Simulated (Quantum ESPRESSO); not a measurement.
Output of a Quantum ESPRESSO run (abridged):

```
     Message from routine setup:
     using ibrav=0 with symmetry is DISCOURAGED, use correct ibrav instead
     G-vector sticks info
     --------------------
     sticks:   dense  smooth     PW     G-vecs:    dense   smooth      PW
     Sum         745     367    121                13323     4645     941

     bravais-lattice index     =            0
     lattice parameter (alat)  =       5.1755  a.u.
     unit-cell volume          =      98.0272 (a.u.)^3
     number of atoms/cell      =            1
     number of atomic types    =            1
     number of electrons       =        15.00
     number of Kohn-Sham states=           12
     kinetic-energy cutoff     =      50.0000  Ry
     charge density cutoff     =     400.0000  Ry
     scf convergence threshold =      1.0E-11
     mixing beta               =       0.7000
     number of iterations used =            8  plain     mixing
     Exchange-correlation= SLA  PW   PBE  PBE
                           (   1   4   3   4   0   0   0)

     crystal axes: (cart. coord. in units of alat)
               a(1) = (   0.000000   0.707107   0.707107 )
               a(2) = (   0.707107   0.000000   0.707107 )
               a(3) = (   0.707107   0.707107   0.000000 )

     reciprocal axes: (cart. coord. in units 2 pi/alat)
               b(1) = ( -0.707107  0.707107  0.707107 )
               b(2) = (  0.707107 -0.707107  0.707107 )
               b(3) = (  0.707107  0.707107 -0.707107 )

     ./Ir_pbe_v1.2.uspp.F.UPF
     Pseudo is Ultrasoft + core correction, Zval = 15.0
     Using radial grid of  983 points,  7 beta functions with:
     Q(r) pseudized with  8 coefficients,  rinner =    1.400   1.400   1.400
                                                       1.400   1.400

     atomic species   valence    mass     pseudopotential
     Ir               15.00   192.21700     Ir( 1.00)

     48 Sym. Ops., with inversion, found

   Cartesian axes

     site n.     atom                  positions (alat units)
         1        Ir     tau(   1) = (   0.0000000   0.0000000   0.0000000  )

   Crystallographic axes

     site n.     atom                  positions (cryst. coord.)
         1        Ir     tau(   1) = (  0.0000000  0.0000000  0.0000000  )

     number of k points=    72  Fermi-Dirac smearing, width (Ry)=  0.0073
                       cart. coord. in units 2pi/alat
        k(    1) = (   0.0000000   0.0000000   0.0000000), wk =   0.0011574
        k(    2) = (   0.0589256   0.0589256  -0.0589256), wk =   0.0092593
        k(    3) = (   0.1178511   0.1178511  -0.1178511), wk =   0.0092593
   [... 69 lines left out ...]

     Dense  grid:    13323 G-vectors     FFT dimensions: (  36,  36,  36)

     Smooth grid:     4645 G-vectors     FFT dimensions: (  24,  24,  24)

     Initial potential from superposition of free atoms

     starting charge      14.5000, renormalised to      15.0000

     negative rho (up, down):  3.757E-01 0.000E+00

     Self-consistent Calculation

     iteration #  1     ecut=    50.00 Ry     beta= 0.70
     Davidson diagonalization with overlap

---- Real-time Memory Report at c_bands before calling an iterative solver
            98 MiB given to the printing process from OS
            22 MiB allocation reported by mallinfo(arena+hblkhd)
------------------
     ethr =  1.00E-02,  avg # of iterations =  4.4

     negative rho (up, down):  3.104E-01 0.000E+00

     total energy              =    -181.58365236 Ry
     estimated scf accuracy    <       0.67911599 Ry

     iteration #  2     ecut=    50.00 Ry     beta= 0.70
     Davidson diagonalization with overlap

---- Real-time Memory Report at c_bands before calling an iterative solver
           108 MiB given to the printing process from OS
            26 MiB allocation reported by mallinfo(arena+hblkhd)
------------------
     ethr =  4.53E-03,  avg # of iterations =  2.2

     negative rho (up, down):  3.205E-01 0.000E+00

     total energy              =    -181.76188698 Ry
     estimated scf accuracy    <       0.09311827 Ry

     iteration #  3     ecut=    50.00 Ry     beta= 0.70
     Davidson diagonalization with overlap

---- Real-time Memory Report at c_bands before calling an iterative solver
           108 MiB given to the printing process from OS
            26 MiB allocation reported by mallinfo(arena+hblkhd)
------------------
     ethr =  6.21E-04,  avg # of iterations =  2.4

     negative rho (up, down):  3.180E-01 0.000E+00

     total energy              =    -181.78249213 Ry
     estimated scf accuracy    <       0.00038594 Ry

   [... 4 blocks of this kind left out ...]

     iteration #  8     ecut=    50.00 Ry     beta= 0.70
     Davidson diagonalization with overlap

---- Real-time Memory Report at c_bands before calling an iterative solver
           109 MiB given to the printing process from OS
            27 MiB allocation reported by mallinfo(arena+hblkhd)
------------------
     ethr =  2.23E-12,  avg # of iterations =  1.0

     negative rho (up, down):  3.185E-01 0.000E+00

     total energy              =    -181.78261225 Ry
     estimated scf accuracy    <          4.2E-11 Ry

     iteration #  9     ecut=    50.00 Ry     beta= 0.70
     Davidson diagonalization with overlap

---- Real-time Memory Report at c_bands before calling an iterative solver
           109 MiB given to the printing process from OS
            27 MiB allocation reported by mallinfo(arena+hblkhd)
------------------
     ethr =  2.83E-13,  avg # of iterations =  2.0

     negative rho (up, down):  3.185E-01 0.000E+00

     End of self-consistent calculation

          k = 0.0000 0.0000 0.0000 (   561 PWs)   bands (ev):

   -25.1828 -25.1828 -25.1828  13.3381  20.3739  20.3739  20.3739  22.9454
    22.9454  34.7303  37.8287  43.2034

     occupation numbers
     1.0000   1.0000   1.0000   1.0000   1.0000   1.0000   1.0000   1.0000
     1.0000   0.0000   0.0000   0.0000

          k = 0.0589 0.0589-0.0589 (   576 PWs)   bands (ev):

   -25.2328 -25.1898 -25.1898  13.6378  20.2211  20.4981  20.4981  22.8684
    22.8684  34.7302  38.3366  41.9380

     occupation numbers
     1.0000   1.0000   1.0000   1.0000   1.0000   1.0000   1.0000   1.0000
     1.0000   0.0000   0.0000   0.0000

   [... 70 blocks of this kind left out ...]

     the Fermi energy is    24.0746 ev

!    total energy              =    -181.78261225 Ry
     estimated scf accuracy    <          1.6E-13 Ry
     smearing contrib. (-TS)   =      -0.00167617 Ry
     internal energy E=F+TS    =    -181.78093608 Ry

     The total energy is F=E-TS. E is the sum of the following terms:
     one-electron contribution =      -8.48711574 Ry
     hartree contribution      =      18.04802740 Ry
     xc contribution           =     -50.39998621 Ry
     ewald contribution        =    -140.94186153 Ry

     convergence has been achieved in   9 iterations

     negative rho (up, down):  3.185E-01 0.000E+00

     Forces acting on atoms (cartesian axes, Ry/au):

     atom    1 type  1   force =     0.00000000    0.00000000    0.00000000

     Total force =     0.000000     Total SCF correction =     0.000000

     negative rho (up, down):  3.185E-01 0.000E+00
          total   stress  (Ry/bohr**3)                   (kbar)     P=      -12.11
  -0.00008232   0.00000000   0.00000000          -12.11        0.00        0.00
   0.00000000  -0.00008232   0.00000000            0.00      -12.11        0.00
   0.00000000   0.00000000  -0.00008232            0.00        0.00      -12.11

   JOB DONE.
```

Question: What input produced this log?

Answer: Other spellings and defaults could give the same log, and not every line can be read from it. The input that was run (DFT, PBE, plane waves, SSSP 1.1.2 precision (PBE) pseudopotentials):

```fortran
&control
  calculation = 'scf'
  prefix = 'run'
  outdir = './out'
  pseudo_dir = './'
  verbosity = 'high'
  tprnfor = .true.
  tstress = .true.
/
&system
  ibrav = 0
  nat = 1
  ntyp = 1
  ecutwfc = 50
  ecutrho = 400
  occupations = 'smearing'
  smearing = 'fermi-dirac'
  degauss = 0.0073499
/
&electrons
  conv_thr = 1.0e-11
/
ATOMIC_SPECIES
Ir   192.2170  Ir_pbe_v1.2.uspp.F.UPF
ATOMIC_POSITIONS angstrom
Ir    0.0000000000    0.0000000000    0.0000000000
K_POINTS automatic
12 12 12  0 0 0
CELL_PARAMETERS angstrom
   0.0000000000     1.9366000000     1.9366000000
   1.9366000000     0.0000000000     1.9366000000
   1.9366000000     1.9366000000     0.0000000000
```

The starting cell comes from a database of computed structures (which also holds hypothetical and non-ambient phases and stackings), without a prior relaxation at this level. Its lattice was rescaled by a random factor within 2.5 % of one. Spin polarisation is off.
